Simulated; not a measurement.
# Energy of CsCl-type NaF (model structure) less that of rock-salt NaF, by level of theory

No measured value is used here.

```tsv
level (code)	value (meV/atom)
LDA	(withheld)
PBE	159
PBEsol	144
r²SCAN	143
HSE06	161
PBE0	160
```

Task: What belongs in the gaps?

Result: 
- LDA, value (meV/atom): 133

Values are at the level's own relaxed cell; PBE0 at the r²SCAN cell. The program's density-functional and Hartree–Fock values are scalar-relativistic unless marked +SOC, with PAW data made under PBE.

A model structure was made by putting elements into a prototype or built by hand; it is no filed structure, need not be a known phase, and can be a saddle point held by its symmetry.
